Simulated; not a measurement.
B20 (FeSi-type) SiOs, treated with PBE-D3(BJ) (PAW).

Numerical settings: plane-wave cutoff 500 eV, no spin polarisation, scalar-relativistic PAW data made under PBE.

Computed at the level's own relaxed cell.

Task: Estimate the equilibrium volume per atom and lattice parameter a that the calculation returns.

Result: 
- equilibrium volume per atom: 13.31 Å³/atom
- lattice parameter a: 4.740 Å

Spin–orbit coupling is not included.

The computed numbers hold no vibrational or temperature effects.

The result took very roughly 50 core-seconds.
